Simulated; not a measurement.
Cost and result by functional for the adsorption energy of CO on the 1x1 (111) surface of fcc Cu, one in a 2x2 cell, started at the site 'bridge Cu-Cu (span 2.6 Å)', in the program (plane waves, PAW). Single points on the PBE structure, on one kind of machine; costs are rough ratios of the slab run's core time (references not counted) to the cheapest single point. r2SCAN's cost holds its higher cutoff (500 against 420 eV). Differences are taken against r2SCAN for comparison alone: no measured value is at hand, so the table doesn't rank accuracy.

Set-up: 18 atoms, 6.2 Å thick at the start under the adsorbate (thin: gaps and levels are the slab's own); mesh 6x6x1; 0.1 eV smearing; dipole correction on; 8 atoms held, the rest relaxed; held to the start's symmetry, so lower structures may exist; no spin, no spin-orbit, no U, no dispersion correction. At the end it is bonded to 3 Cu. In PBE it is, or lies within 0.03 eV of, the lowest of the starts that converged. These notes are the PBE run's. Adsorption energies are against CO(g). A negative adsorption energy means that the adsorbate is more stable on the surface than in its reference.

```json
[
 {"functional": "RPBE", "relative cost": "1", "adsorption energy (eV)": "-0.38", "less r2SCAN (eV)": "0.49"},
 {"functional": "r2SCAN", "relative cost": "2", "adsorption energy (eV)": "-0.87", "less r2SCAN (eV)": "0.00"},
 {"functional": "PBE (the relaxed run's value)", "relative cost": "–", "adsorption energy (eV)": "-0.75", "less r2SCAN (eV)": "0.13"}
]
```

The values span 0.49 eV, while the single points' costs differ by a factor of roughly 2. Differences are of unrounded values.

The program is an electronic-structure code.
